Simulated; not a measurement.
We consider Al₂O₃ (C2/m, No. 12, 10 atoms in the cell; start mp-7048; a measured phase of this formula has another space group), described by PBEsol (plane waves, PAW).

Numerical settings: plane-wave cutoff 520 eV, 12×12×6 k mesh (along the axes of the cell as run), Fermi–Dirac smearing 0.01 eV, scalar-relativistic PAW data made under PBE.

Cell (relaxed at this level):

```
CELL_PARAMETERS angstrom
      5.90544    -1.45964    -0.00191
      5.90544     1.45964    -0.00191
     -1.36829     0.00000     5.46677
ATOMIC_POSITIONS crystal
  Al 0.90913 0.90913 0.20365
  Al 0.09087 0.09087 0.79635
  Al 0.65802 0.65802 0.31749
  Al 0.34198 0.34198 0.68251
  O  0.83830 0.83830 0.89020
  O  0.16170 0.16170 0.10980
  O  0.50494 0.50494 0.74314
  O  0.49506 0.49506 0.25686
  O  0.17326 0.17326 0.56584
  O  0.82674 0.82674 0.43416
```

Task: Give the computed band gap and smallest direct gap on the k points sampled.

Result: 
- band gap = 4.54 eV (indirect)
- smallest direct gap on the k points sampled = 4.83 eV

The computed numbers hold no vibrational or temperature effects.

Cost on a shared machine: roughly 110 core-seconds.

A start named mp-… is a Materials Project structure, which need not be a measured phase.

The program is a code for electronic structure.
